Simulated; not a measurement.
## Response to strain in Al2Cu

The reference is Al₂Cu (space group I4/mcm, No. 140).

```yaml
crystal:
  lattice:
    - [-3.02979, 3.02979, 2.43726]
    - [3.02979, -3.02979, 2.43726]
    - [3.02979, 3.02979, -2.43726]
  atoms:
    - { symbol: Al, position: [0.65828, 0.15828, 0.81655] }
    - { symbol: Al, position: [0.84172, 0.65828, 0.50000] }
    - { symbol: Al, position: [0.15828, 0.34172, 0.50000] }
    - { symbol: Al, position: [0.34172, 0.84172, 0.18345] }
    - { symbol: Cu, position: [0.25000, 0.25000, 0.00000] }
    - { symbol: Cu, position: [0.75000, 0.75000, 0.00000] }
```

Cartesian axes are those of the cell as printed.

Strains are applied to the cell and any free atomic positions relax.

Levels (PAW): PBE (420 eV, no spin-orbit coupling); r2SCAN (500 eV, spin-orbit coupling left out).

The base cell above is that of PBE; each level relaxes its own structures.

Notes on the quantities. pressure: mean of the normal stresses, compression positive.

```tsv
case	pressure, PBE	pressure, r2SCAN
isotropic strain +4.31 %	-9.4 GPa	-10.7 GPa
uniaxial strain ε_xx = −0.36 %	0.4 GPa	0.4 GPa
tensor shear ε_yz = −3.79 %	0.3 GPa	0.4 GPa
```

The two levels differ by at most about 1.3 GPa. Near ties aside, they put the cases in the same order.

Stability against distortions was not tested. The final runs are not spin-polarised.
